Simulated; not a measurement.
System: Y-vacancy pair (Y on one host Ce site, one O site vacant) in ceria (charge state +1). The step: a nearby O atom hops onto the vacant site (Y-vacancy distance between ideal sites 2.37 Å throughout); the atom moves 2.33 Å along (0.00, 0.00, -0.43) of the unit cell; the moving atom starts with neighbours Ce at 2.28, 2 Ce at 2.47; 2 O at 2.75, 2 O at 2.79, O at 2.93; Y at 2.36 Å and ends with Ce at 2.28, 2 Ce at 2.47; 2 O at 2.75, 2 O at 2.79, O at 2.93; Y at 2.36 Å. DFT values are from the program (plane-wave PAW, 420 eV unless said) in a cell of 96 host sites, spin-restricted, static, with no finite-size correction. The charge state is imposed; whether it is stable for some Fermi level was not computed. Forms of the defect that were not tried may lie lower. For the PBE band: the saddle point's order was not checked, and it lies on a symmetry element of the cell, where a band can be held.

```
Level                                                                    Forward barrier (eV)  Cost of the band or of the saddle's single point
-----------------------------------------------------------------------  --------------------  ------------------------------------------------
CHGNet universal potential (has no charge state), its own band                           0.48                                                 -
PBE, one k-point at (0.250, 0.250, 0.250), band relaxed                                  0.49                           roughly 50 core-minutes
PBE, a 2×2×2 k-point mesh shifted by half a step, same geometries                        0.49                      very roughly 15 core-minutes
r2SCAN at 500 eV, one k-point at (0.250, 0.250, 0.250), same geometries                     …            about 11 core-minutes (a rough figure)
```

What belongs in the gaps?


- r2SCAN at 500 eV, one k-point at (0.250, 0.250, 0.250), same geometries, Forward barrier (eV): 0.51

The program is a quantum-chemistry and plane-wave code.
